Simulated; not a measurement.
Starting geometry of a relaxation of a model of amorphous Si22Ba3O47, as a machine-learned potential (CHGNet) left it. It is a model cell: composition and starting density were chosen by hand, and all elements were melted together.

```
CELL_PARAMETERS angstrom
     10.24565     0.00000     0.00000
      0.00000    10.24565     0.00000
      0.00000     0.00000    10.24565
ATOMIC_POSITIONS crystal
  Si 0.79106 0.11287 0.18028
  Si 0.10163 0.81121 0.62626
  Si 0.11365 0.73377 0.31885
  Si 0.45364 0.03175 0.61558
  Si 0.32949 0.67037 0.13182
  Si 0.00909 0.94196 0.10593
  Si 0.38811 0.75183 0.68077
  Si 0.06732 0.33902 0.79409
  Si 0.68115 0.86602 0.26721
  Si 0.19011 0.41273 0.05644
  Si 0.62137 0.27018 0.68248
  Si 0.53564 0.52109 0.60213
  Si 0.82047 0.27454 0.43350
  Si 0.09719 0.30621 0.51581
  Si 0.61931 0.71887 0.80878
  Si 0.29124 0.96513 0.09356
  Si 0.01097 0.45160 0.29019
  Si 0.17977 0.09822 0.66497
  Si 0.41419 0.21410 0.10010
  Si 0.62792 0.61698 0.09479
  Si 0.66645 0.32561 0.98846
  Si 0.44015 0.03452 0.31741
  Ba 0.85068 0.01548 0.79423
  Ba 0.92878 0.63096 0.91510
  Ba 0.80400 0.67248 0.50947
  O  0.14610 0.99140 0.03895
  O  0.92978 0.38668 0.84217
  O  0.72763 0.28752 0.56247
  O  0.76160 0.17571 0.32499
  O  0.32729 0.06317 0.71027
  O  0.29828 0.99300 0.25266
  O  0.94523 0.07552 0.16957
  O  0.60975 0.53024 0.46814
  O  0.70764 0.98003 0.15311
  O  0.00983 0.61014 0.30619
  O  0.75750 0.21923 0.06427
  O  0.11592 0.77546 0.47075
  O  0.63305 0.58075 0.72409
  O  0.71454 0.82444 0.74648
  O  0.69181 0.71164 0.20694
  O  0.10328 0.39859 0.64616
  O  0.97959 0.74365 0.69420
  O  0.47342 0.60270 0.12908
  O  0.46261 0.74871 0.82129
  O  0.92549 0.87418 0.99353
  O  0.08584 0.97236 0.63577
  O  0.19982 0.18781 0.53434
  O  0.68313 0.29618 0.82985
  O  0.23469 0.56716 0.05409
  O  0.66538 0.69333 0.96001
  O  0.05256 0.84550 0.22737
  O  0.48272 0.16788 0.23684
  O  0.38040 0.07769 0.02240
  O  0.77752 0.87646 0.38703
  O  0.28727 0.30904 0.12787
  O  0.50173 0.37038 0.65585
  O  0.04867 0.41273 0.13860
  O  0.45992 0.87305 0.60264
  O  0.69504 0.47138 0.05700
  O  0.86666 0.40668 0.34709
  O  0.33461 0.81399 0.06375
  O  0.52707 0.90205 0.30138
  O  0.12479 0.39191 0.38504
  O  0.26082 0.68678 0.27627
  O  0.95847 0.22732 0.49824
  O  0.57785 0.11320 0.68060
  O  0.09059 0.17737 0.77327
  O  0.43568 0.08410 0.46738
  O  0.51170 0.30093 0.01268
  O  0.17978 0.37737 0.90272
  O  0.40224 0.61136 0.60822
  O  0.23487 0.77745 0.70547
```

Method: PBE, scalar-relativistic without spin-orbit coupling (plane waves to 420 eV, PAW). Sampling: the zone centre alone; Fermi-Dirac width 0.02 eV; no spin polarisation. The cell may change its volume and shape.

Cut-offs for bonds: Si-Si 2.60 Å, Si-Ba 3.59 Å, Si-O 2.04 Å, Ba-Ba 4.73 Å, Ba-O 3.37 Å, O-O 1.58 Å. Two cations that share two anions don't count as bonded, nor two that share one unless they lie closer than Si-Si 2.38 Å, Si-Ba 3.49 Å, Ba-Ba 4.60 Å.

Question: What does the relaxation do?

Answer: The energy falls by 34 meV/atom in 46 steps, and the largest force component goes from 0.36 to 0.018 eV/Å. The run converged. The volume changes by +3.4 %, to 1112.3 Å³ (the energy change holds a step of up to some meV/atom where a fresh plane-wave basis is taken at the new cell). Stress components of up to 0.0 GPa stay. Mean coordination at one set of cut-offs (metal atoms count anions alone where O, N, F or Cl are present): Si 4.05 to 4.05, Ba 6.67 to 6.33, O 2.30 to 2.30. The Si value at the start counts one close Ba atom as a neighbour; at the end it counts O alone, since O33 has moved to bind a second Si.

Question: Which 6 atoms move most, and how (Å, apart from the cell's own change and a common shift)?

Answer: 
```
atom     dx     dy     dz
----  -----  -----  -----
O33    0.86  -0.71   0.15
O71    0.86   0.12  -0.58
O47   -0.82  -0.51  -0.07
O65   -0.42   0.58   0.23
O72    0.34  -0.46  -0.47
O46    0.21  -0.34   0.59
```
